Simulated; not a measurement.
The reference is TiB$_{2}$ (space group P6/mmm, No. 191; a = 3.0318 Å, c = 3.2243 Å).

Structures relaxed with PBE (PAW; 420 eV plane waves; without spin-orbit coupling), earlier PAW set.

Base:

Simulated powder pattern, Mo Kα, λ = 0.71073 Å (kinematic, ideal powder, no thermal factors, no anomalous dispersion; the 10 strongest lines at most, above 2 %, up to 2θ = 40°):

```tsv
2θ (°)	I/Imax (%)	hkl
12.66	18	(001)
15.56	54	(100)
20.10	100	(101)
25.47	10.0	(002)
27.12	24	(110)
29.98	15	(102)
30.03	9.8	(111)
31.41	6.2	(200)
33.99	17	(201)
37.54	16	(112)
```

It is then changed as follows: a fraction x = 0.75 of the Ti sites is given to Hf, ordered in a cell of 12 atoms (starting symmetry Pmmm) and fully relaxed.

Starting cell:

```xyz
12
Lattice="-3.1513 0.0000 0.0000 0.0000 -5.4581 0.0000 0.0000 0.0000 6.7026" Properties=species:S:1:pos:R:3 pbc="T T T"
Hf     0.0000     0.0000     0.0000
Ti     0.0000     0.0000     3.3513
Hf    -1.5756    -2.7291     0.0000
Hf    -1.5756    -2.7291     3.3513
B      0.0000    -3.6388     1.6756
B      0.0000    -3.6388     5.0269
B     -1.5756    -0.9097     1.6756
B     -1.5756    -0.9097     5.0269
B     -1.5756    -4.5484     1.6756
B     -1.5756    -4.5484     5.0269
B      0.0000    -1.8194     1.6756
B      0.0000    -1.8194     5.0269
```

Task: How do the reflections move or split?

Result: 
Simulated powder pattern, Mo Kα, λ = 0.71073 Å (kinematic, ideal powder, no thermal factors, no anomalous dispersion; the 10 strongest lines at most, above 2 %, up to 2θ = 40°):

```
2θ (°)  I/Imax (%)    hkl
------  ----------  -----
11.89           38  (002)
15.12           75  (110)
19.28          100  (022)
26.34           23  (200)
28.41           28  (114)
28.99           24  (202)
30.51           11  (040)
32.85           22  (222)
35.87           17  (204)
39.45           12  (026)
```

The indices refer to each structure's own conventional cell; one index is shown for lines that coincide. The space group is now Pmmm (No. 47).

These are small ordered cells, not random alloys; other orderings at the same x differ. No phonon test of stability was made. The final runs are not spin-polarised.
